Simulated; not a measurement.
Consider a 72-atom cell of (B,Al)N started in the wurtzite structure, site fractions B 0.556, Al 0.444, short-range order +0.01 in the first shell of the mixed sites (0 is random, a negative value favours unlike neighbours), space group P1 at the end. Its start:

```xyz
72
Lattice="8.5782 0.0210 -0.0503 -4.2710 7.3956 0.0455 -0.0549 0.0256 9.2609" Properties=species:S:1:pos:R:3 pbc="T T T"
Al    -0.0323     1.6727    -0.0900
B     -0.4016     1.8714     5.0293
Al    -1.4698     4.1823    -0.3466
B     -1.4837     3.9003     4.8700
B     -2.8668     6.6277     0.0216
Al    -2.8008     6.6375     4.6086
Al     2.8475     1.6720    -0.3573
B      2.9600     1.6147     4.0843
B      1.4373     4.1705    -0.1909
Al     1.3368     3.9420     4.7853
B      0.0388     6.6292    -0.0770
Al    -0.0858     6.5647     4.7985
B      5.6466     1.6479    -0.0684
B      5.6614     1.7196     4.7614
B      4.3317     4.1915    -0.0164
Al     4.2753     4.0284     4.6526
Al     2.8889     6.5652    -0.0415
Al     2.7967     6.5857     4.7553
B      1.5413     0.8517     2.1862
B      1.3931     0.9810     6.9922
B      0.0792     3.2538     1.8070
B     -0.3204     3.0649     7.0417
Al    -1.4279     5.6875     2.3052
B     -1.4850     6.4548     7.1660
Al     4.2810     0.8257     2.1721
B      4.1781     0.9134     7.0395
Al     2.8488     3.2821     2.1007
B      2.9056     3.4203     7.0820
Al     1.4493     5.7060     2.2580
B      1.6198     5.6341     7.1265
Al     7.2866     0.9123     2.4420
B      6.6105     0.7486     7.0909
Al     5.8275     3.2979     2.3132
B      5.5876     3.1652     6.9864
B      4.3383     5.8438     2.2136
Al     4.3670     5.7770     6.9772
N      0.1701     1.7634     1.7929
N      0.1170     1.7422     6.4479
N     -1.2100     3.9586     1.6008
N     -1.5816     3.7376     6.5572
N     -2.9389     6.6758     1.6698
N     -2.7784     6.8259     6.4592
N      2.7470     1.5670     1.5114
N      2.8059     1.7928     6.9029
N      1.3043     4.0344     1.4494
N      1.8203     4.3362     6.5039
N      0.0142     6.5403     1.4962
N     -0.2284     6.8543     6.5864
N      5.7939     1.6319     1.5303
N      5.5278     1.6117     6.4120
N      4.3755     4.2945     1.6422
N      4.3316     3.9617     6.4961
N      3.0299     6.5636     1.8013
N      2.6665     6.7182     6.6497
N      1.8480     0.7834     3.6931
N      1.2466     0.6530     8.5664
N     -0.2497     3.1564     4.4271
N      0.1079     3.3947     8.4596
N     -1.4551     5.4295     4.2060
N     -1.4797     6.0600     8.6442
N      4.3499     0.9919     4.1039
N      4.4155     0.7696     8.6345
N      2.8348     3.0872     3.9845
N      2.8496     3.6342     8.7115
N      1.3672     5.6951     4.0761
N      1.2568     5.7241     8.6242
N      7.0969     0.9877     4.3434
N      6.8865     0.9746     8.5438
N      5.8076     3.1598     4.2017
N      5.4644     3.2094     8.6382
N      4.2771     5.7729     3.9123
N      4.4569     5.7232     8.7866
```

Level of theory: PBE (plane waves to 420 eV, PAW). No spin–orbit coupling; PBE gaps are too small against experiment. Its k-point mesh 2×2×2, Fermi–Dirac width 0.01 eV.

Q: Predict the alloy's volume, bond lengths and gap.

A: The volume per atom comes out as 8.18 Å³ and the B–N bonds is 1.606 Å on average, from 1.448 to 1.787 (75). The Al–N bonds comes out as 1.873 Å on average, from 1.794 to 2.114 (65) and the check of the structure type is not passed: over a tenth of the atoms count other neighbours than the ideal type within 1.2 times their shortest bond (scaled by covalent radii), so no mixing enthalpy is given. The PBE gap over the mesh and listed points off it is 3.54 eV.
